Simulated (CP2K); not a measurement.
Input and output of a self-consistent single point for Te2Mo (P6_3/mmc, 6 atoms in the cell) (CP2K).

Computed with PBEsol, GPW, DZVP-MOLOPT-SR-GTH basis, GTH-PBE potentials (GTH_POTENTIALS) (CP2K).

```yaml
crystal:
  lattice:
    - [3.50111, 0.00000, 0.00000]
    - [-1.75056, 3.03205, 0.00000]
    - [0.00000, 0.00000, 14.38265]
  atoms:
    - { symbol: Te, position: [0.33333, 0.66667, 0.62782] }
    - { symbol: Te, position: [0.66667, 0.33333, 0.37218] }
    - { symbol: Te, position: [0.66667, 0.33333, 0.12782] }
    - { symbol: Te, position: [0.33333, 0.66667, 0.87218] }
    - { symbol: Mo, position: [0.33333, 0.66667, 0.25000] }
    - { symbol: Mo, position: [0.66667, 0.33333, 0.75000] }
```

Reference input (self-consistent single point, DFT PBE, GPW, DZVP-MOLOPT-SR-GTH basis, GTH-PBE potentials (GTH_POTENTIALS)): CUTOFF = 500 Ry; REL_CUTOFF = 60 Ry; KPOINTS/SCHEME = MONKHORST-PACK 6 6 2; GAMMA_CENTERED = T; XC_FUNCTIONAL = PBE; Te/BASIS_SET = DZVP-MOLOPT-SR-GTH; Te/POTENTIAL = GTH-PBE-q6; Mo/BASIS_SET = DZVP-MOLOPT-SR-GTH; Mo/POTENTIAL = GTH-PBE-q14; METHOD = GPW; EPS_DEFAULT = 1e-10; NGRIDS = 5. This run's input differs from it in these lines:

```diff
@@ -40,3 +40,6 @@
     &XC
-      &XC_FUNCTIONAL PBE
+      &XC_FUNCTIONAL
+        &PBE
+          PARAMETRIZATION PBESOL
+        &END PBE
       &END XC_FUNCTIONAL
```

Output, abridged:

```
 SCF WAVEFUNCTION OPTIMIZATION

  Step     Update method      Time    Convergence         Total energy    Change
     1 NoMix/Diag. 0.30E+00      -     0.84832159      -169.8096721453 -1.70E+02
     2 Broy./Diag. 0.30E+00      -     0.12983209      -172.7080202648 -2.90E+00
     3 Broy./Diag. 0.30E+00      -     0.03378166      -170.1450684712  2.56E+00
     4 Broy./Diag. 0.30E+00      -     0.03965337      -168.9825615697  1.16E+00
     5 Broy./Diag. 0.30E+00      -     0.00842466      -169.0389835941 -5.64E-02
     6 Broy./Diag. 0.30E+00      -     0.00375214      -168.8756975478  1.63E-01
   [... 5 lines left out ...]
    12 Broy./Diag. 0.30E+00      -     0.00001958      -168.9251731211  3.71E-04
    13 Broy./Diag. 0.30E+00      -     0.00000787      -168.9251027921  7.03E-05
    14 Broy./Diag. 0.30E+00      -     0.00000241      -168.9249937101  1.09E-04
    15 Broy./Diag. 0.30E+00      -     0.00000043      -168.9249770808  1.66E-05
  *** SCF run converged in    15 steps ***

  Overlap energy of the core charge distribution:               0.00000000035786
  Self energy of the core charge distribution:               -327.81183244679744
  Core Hamiltonian energy:                                     72.58909127779597
  Hartree energy:                                             109.27720323398823
  Exchange-correlation energy:                                -22.97943914611139

  Total energy:                                              -168.92497708076675

                     Mulliken Population Analysis

 #  Atom  Element  Kind  Atomic population                           Net charge
       1     Te       1          5.567290                              0.432710
       2     Te       1          5.567290                              0.432710
   [... lines left out ...]

 STRESS| Analytical stress tensor [bar]
 STRESS|                        x                   y                   z
 STRESS|      x        5.08217651308E+04   6.79079002152E-01  -6.09709143585E-07
 STRESS|      y        6.79079002152E-01   5.08226649821E+04   3.19378474219E-02
 STRESS|      z       -6.09709143585E-07   3.19378474219E-02   7.71753203363E+04
 STRESS| 1/3 Trace                                             5.96065834831E+04
```

The run converged in 15 iterations. Against the reference run the pressure goes from 8.58 to 5.96 GPa, the largest force goes from 1.275 to 1.157 eV/Å and the gap on the mesh hardly changes (0.963 to 0.954 eV).

The starting cell comes from a database of computed structures (which also holds hypothetical and non-ambient phases and stackings), without a prior relaxation at this level. Its lattice was rescaled by a random factor within 2.5 % of one. Spin-orbit coupling is off. Values carry the incompleteness of an atom-centred basis. The potentials were made for another functional than the one used. With a pressure of about 6 GPa the cell is away from its equilibrium volume at this level. Forces in this geometry exceed 1 eV/Å.

Cost on one core of a shared machine: roughly 100 s.
